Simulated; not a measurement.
For rock-salt LaN, PBEsol (plane waves, PAW) gives:

- lattice constant a = 5.252 Å
- bulk modulus = 131 GPa
- band gap at the measured cell = 0.06 eV

Question: What does PBE0 (plane waves, PAW) give for the same quantities?

Answer: 
- lattice constant a: 5.289 Å (goes up by 0.7 %)
- bulk modulus: 136 GPa (grows by 3.8 %)
- band gap at the measured cell: 1.46 eV (increases)

Changes are worked out from the printed values.

Unless a cell is named, each level is at its own relaxed cell (PBEsol 18.11, PBE0 18.50 Å³/atom).

Spin–orbit coupling is included only where a level's name says +SOC; with heavier elements it mostly lowers gaps and can invert bands. Density-functional gaps are differences of (generalised) Kohn–Sham levels.

The program's density-functional and Hartree–Fock values are scalar-relativistic unless marked +SOC, with PAW data made under PBE.
